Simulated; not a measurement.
## A computed series for NbN: pressure series

The reference is NbN in the rock salt structure (space group Fm-3m, No. 225; a = 4.411 Å).

Cell and atoms are relaxed at each pressure.

The values are results of r2SCAN (plane waves to 500 eV, PAW, without spin-orbit coupling), not measurements.

Notes on the quantities. enthalpy: H = E + PV relative to the base's energy.

```json
[
 {"change": "base", "density": "8.27 g/cm³", "enthalpy": "–", "shortest interatomic distance": "2.206 Å"},
 {"change": "pressure −2 GPa", "density": "8.22 g/cm³", "enthalpy": "-0.13 eV/atom", "shortest interatomic distance": "2.210 Å"},
 {"change": "pressure −1 GPa", "density": "8.25 g/cm³", "enthalpy": "-0.07 eV/atom", "shortest interatomic distance": "2.208 Å"},
 {"change": "pressure 1.8 GPa", "density": "8.32 g/cm³", "enthalpy": "+0.12 eV/atom", "shortest interatomic distance": "2.202 Å"},
 {"change": "pressure 4.2 GPa", "density": "8.38 g/cm³", "enthalpy": "+0.28 eV/atom", "shortest interatomic distance": "2.196 Å"},
 {"change": "pressure 9 GPa", "density": "8.49 g/cm³", "enthalpy": "+0.59 eV/atom", "shortest interatomic distance": "2.186 Å"},
 {"change": "pressure 18 GPa", "density": "8.70 g/cm³", "enthalpy": "+1.17 eV/atom", "shortest interatomic distance": "2.169 Å"},
 {"change": "pressure 30 GPa", "density": "8.95 g/cm³", "enthalpy": "+1.93 eV/atom", "shortest interatomic distance": "2.149 Å"},
 {"change": "pressure 45 GPa", "density": "9.23 g/cm³", "enthalpy": "+2.84 eV/atom", "shortest interatomic distance": "2.126 Å"},
 {"change": "pressure 60 GPa", "density": "9.50 g/cm³", "enthalpy": "+3.73 eV/atom", "shortest interatomic distance": "2.107 Å"}
]
```

Load acts through the strain it causes; cell and atoms are relaxed under it. Whether these cells are dynamically stable was not tested. Competing high-pressure phases were not computed. The final runs are not spin-polarised.

The program is a quantum-chemistry and plane-wave code.
